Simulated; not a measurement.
# A computed series for PbF2: response to strain

Consider PbF₂ in the fluorite structure (space group Fm-3m, No. 225; a = 5.899 Å). Axes: x, y, z lie along the cube axes.

Strains are applied to the cell and any free atomic positions relax.

Computed with PBEsol (plane waves to 420 eV, PAW, no spin-orbit coupling).

Notes on the quantities. pressure: mean of the normal stresses, compression positive; energy relative to the base: free energy F.

```csv
case,shortest interatomic distance,pressure,gap character,energy relative to the base
base,4.827 bohr,-0.01 GPa,–,0 meV/atom
uniaxial strain ε_zz = −3.00 %,4.779 bohr,2.46 GPa,"indirect, P → M",+5.6 meV/atom
uniaxial strain ε_zz = −2.00 %,4.795 bohr,1.60 GPa,"indirect, P → M",+2.4 meV/atom
uniaxial strain ε_zz = −1.50 %,4.803 bohr,1.18 GPa,"indirect, P → M",+1.4 meV/atom
uniaxial strain ε_zz = −1.00 %,4.811 bohr,0.77 GPa,"indirect, P → M",+0.6 meV/atom
uniaxial strain ε_zz = −0.50 %,4.819 bohr,0.38 GPa,"indirect, P → M",+0.1 meV/atom
uniaxial strain ε_zz = +1.00 %,4.843 bohr,-0.75 GPa,"indirect, G → X",+0.6 meV/atom
uniaxial strain ε_zz = +2.00 %,4.859 bohr,-1.46 GPa,"indirect, G–M (17 % along) → X",+2.4 meV/atom
uniaxial strain ε_zz = +2.50 %,4.867 bohr,-1.80 GPa,"indirect, G–M (17 % along) → X",+3.6 meV/atom
uniaxial strain ε_zz = +3.00 %,4.875 bohr,-2.13 GPa,"indirect, k = (0.300, -1/2, -0.200) in the run's primitive reciprocal basis → X",+5.3 meV/atom
```

Spin-orbit coupling, missing from the scalar runs, can matter with Pb. Stability against distortions was not tested. Labels are those of the standard path for the cell's own space group.

The program is an electronic-structure code.
